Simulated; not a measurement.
Consider ZnTe in the zinc blende structure (space group F-43m, No. 216; a = 6.113 Å).

Structures relaxed with plane-wave PAW DFT at the r2SCAN level (unnamed code 500 eV), without spin-orbit coupling.

Base:

Simulated powder pattern, Cu Kα1, λ = 1.54056 Å (kinematic, ideal powder, no thermal factors, no anomalous dispersion; the 8 strongest lines at most, above 2 %, up to 2θ = 90°):

| 2θ (°) | I/Imax (%) | hkl |
|---|---|---|
| 25.21 | 100 | (111) |
| 29.19 | 6.7 | (200) |
| 41.76 | 72 | (220) |
| 49.40 | 47 | (311) |
| 60.53 | 12 | (400) |
| 66.63 | 19 | (331) |
| 76.23 | 23 | (422) |
| 81.79 | 14 | (511) |

The change: Cd replaces 33.3 % of the Zn, ordered in a cell of 6 atoms (starting symmetry P3m1) and fully relaxed.

Starting cell:

```
CELL_PARAMETERS angstrom
     -3.13426     0.00000    -3.13426
      3.13426    -3.13426     0.00000
     -6.26853    -6.26853     6.26853
ATOMIC_POSITIONS crystal
  Te 0.00000 0.00000 0.75000
  Te 0.33333 0.66667 0.41667
  Te 0.66667 0.33333 0.08333
  Cd 0.00000 0.00000 0.00000
  Zn 0.33333 0.66667 0.66667
  Zn 0.66667 0.33333 0.33333
```

After the change:

Simulated powder pattern, Cu Kα1, λ = 1.54056 Å (kinematic, ideal powder, no thermal factors, no anomalous dispersion; the 8 strongest lines at most, above 2 %, up to 2θ = 90°):

```tsv
2θ (°)	d (Å)	I/Imax (%)	hkl
24.46	3.636	31	(003)
24.64	3.609	100	(101)
40.60	2.220	49	(104)
40.83	2.208	49	(110)
47.97	1.895	16	(015)
48.17	1.887	29	(113)
58.94	1.566	16	(024)
74.18	1.277	16	(214)
```

The indices refer to each structure's own conventional cell; one index is shown for lines that coincide. The space group is now P3m1 (No. 156).

Each cell is one ordered arrangement of few atoms, which overstates ordering effects compared with a random alloy. No phonon test of stability was made.
